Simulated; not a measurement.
Symmetric slabs, relaxed from ideal cuts in 1x1 cells, of oxides: surface energy (J/m²) by functional, in the program (plane waves, PAW). All structures are PBE's; the other columns are single points with references at the same level. No spin-orbit coupling, Hubbard U or dispersion. A star marks a polymorph or high-symmetry phase that is not the 0 K ground state; rutile and anatase TiO2, which lie very close in energy, are both left unstarred. The rows are a random draw from the class, without slabs that broke up, higher cuts of a face and adsorbates that left their site.

| system | PBE (J/m²) | r2SCAN (J/m²) |
|---|---|---|
| tetragonal HfO2* (111) (cut with O on top), ideal cut with outer spacing 0.44 Å | 1.20 | 1.52 |
| cubic HfO2* (110) (cut with Hf + 2 O on top), ideal cut with outer spacing 1.80 Å | 1.33 | 1.64 |
| tetragonal HfO2* (101) (cut with O on top), ideal cut with outer spacing 0.34 Å | 1.11 | 1.39 |
| beta Ga2O3 (100) (cut with Ga + 2 O on top), ideal cut with outer spacing 0.12 Å | 0.47 | 0.72 |
| rutile TiO2 (101) (cut with 2 O on top), ideal cut with outer spacing 0.76 Å | 0.98 | 1.27 |
| hexagonal La2O3 (11-20) (cut with 2 La + 3 O on top), ideal cut with outer spacing 1.97 Å | 0.95 | 1.14 |
| alpha Ga2O3* (10-11) (cut with O on top), ideal cut with outer spacing 0.38 Å | 1.20 | ? |
| anatase TiO2 (110) (cut with 2 O + Ti on top), ideal cut with outer spacing 1.34 Å | 1.06 | 1.35 |

Task: Fit a straight line y = a·x + b by least squares to the 7 complete rows (x: PBE (J/m²); y: r2SCAN (J/m²)).

Result: the means are x̄ = 1.0143 and ȳ = 1.2900; Σ(x − x̄)² = 0.44697 and Σ(x − x̄)(y − ȳ) = 0.48610, so a = 1.088 and b = ȳ − a·x̄ = 0.187. The largest residual is 0.080.

Task: What does the line predict for the withheld row, alpha Ga2O3* (10-11) (cut with O on top), ideal cut with outer spacing 0.38 Å, and what did the calculation give?

Result: the line gives 1.49; the calculation gave 1.59, a miss of 0.10, larger than any residual of the fitted rows.

The program is a first-principles code.
